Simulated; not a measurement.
## GaAs (zinc blende): a set of computed energy differences

Computed with an electronic-structure code (plane waves, PAW), the program's default PAW set, cutoff 420 eV, 500 eV for r2SCAN. The structures are at rest with PBE, within the held lattices; other levels are single points on them. Neutral cells; Fermi-Dirac smearing of at most 0.05 eV in the solids, energies taken to zero width. The lattices are those relaxed with PBE, so at other levels the solids can be strained, which adds to the spread. Larger cells are relaxed from a start prepared with the learned potential CHGNet till forces fall under 0.03 eV/Å, which some starts already meet. A dispersion term (D3(BJ), or D4 for r2SCAN) was computed beside these levels and is taken off wherever the name lacks it. The PAW files were made for PBE and serve at the other functionals too. Space groups of crystals are read within 0.01 Å. No zero-point or thermal terms. Cells are local rest points, mostly with their start's symmetry. The d electrons get no Hubbard U. Spin states are those reached from the starting moments, not proven ground states. No correction for cell size. For some rows: mesh and cell size may move defect energies by 0.1 eV or more. For some rows a cell is symmetric and got no random move, so less symmetric positions weren't tried.

V_X is an empty X site, X_Y an X atom on a Y site, X_i an atom off the sites; brackets name the cell and the reservoirs that each value is measured against. H_As + H_i + N_i stands for one NH2 group in place of a single As atom, with N off the site's centre and its two H atoms alike by symmetry.

### Configurations in cells of GaAs (zinc blende) (eV)

Each row is the first configuration less the second in one cell.

```csv
system,PBE,r2SCAN
GaAs:2 H_i + N_As (H_i amid 1 Ga; H_i amid 1 N; 1.0 Å apart) less GaAs:H_As + H_i + N_i (N_i amid 2 H; H_i amid 1 N; 1.0 Å apart),-0.19,-0.39
GaAs:2 Mn_Ga (4.0 Å apart) less GaAs:2 Mn_Ga (10.0 Å apart); parallel moments,-0.10,-0.13
```

r2SCAN differs from PBE by -0.12 on average (median -0.12, two rows), most for GaAs:2 H_i + N_As (H_i amid 1 Ga; H_i amid 1 N; 1.0 Å apart) less GaAs:H_As + H_i + N_i (N_i amid 2 H; H_i amid 1 N; 1.0 Å apart) (-0.20).

### Defect reactions in GaAs (zinc blende) (eV)

Each row is products less reactants, the perfect crystal making up the balance.

| system | PBE | r2SCAN |
|---|---|---|
| [N_As] → [H_i + N_As; H_i amid 1 N; 1.0 Å apart]; H2 (gas) | -0.03 | -0.06 |
| [H_i + N_As; H_i amid 1 N; 1.0 Å apart] → [H_As + H_i + N_i; N_i amid 2 H; H_i amid 1 N; 1.0 Å apart]; H2 (gas) | 0.30 | 0.16 |

With PBE the lowest row is [N_As] → [H_i + N_As; H_i amid 1 N; 1.0 Å apart]; H2 (gas) (-0.03) and the highest [H_i + N_As; H_i amid 1 N; 1.0 Å apart] → [H_As + H_i + N_i; N_i amid 2 H; H_i amid 1 N; 1.0 Å apart]; H2 (gas) (0.30). r2SCAN differs from PBE by -0.08 on average (median -0.08, two rows), most for [H_i + N_As; H_i amid 1 N; 1.0 Å apart] → [H_As + H_i + N_i; N_i amid 2 H; H_i amid 1 N; 1.0 Å apart]; H2 (gas) (-0.14).

### Surface energies (J/m²)

Each row is the mean of a relaxed slab's two faces; brackets name the reservoirs of atoms in excess.

```json
[
 {"system": "GaAs(111), unreconstructed, 8 atoms on 14 Å², ends Ga | As", "PBE": "1.09", "r2SCAN": "1.32"}
]
```

r2SCAN differs from PBE by 0.23.

### Uncharged defects in GaAs (zinc blende) (eV)

Each row is a formation energy against the perfect crystal and the reservoirs in brackets; V_X is an empty X site, X_Y an X atom on a Y site, X_i an atom off the sites.

| system | PBE | r2SCAN |
|---|---|---|
| As_i + V_As (64 sites; V_As amid 4 Ga; As_i amid 3 As and 4 Ga; 4.3 Å apart) | 6.55 | 8.25 |

r2SCAN differs from PBE by 1.70.

The program is an electronic-structure code.
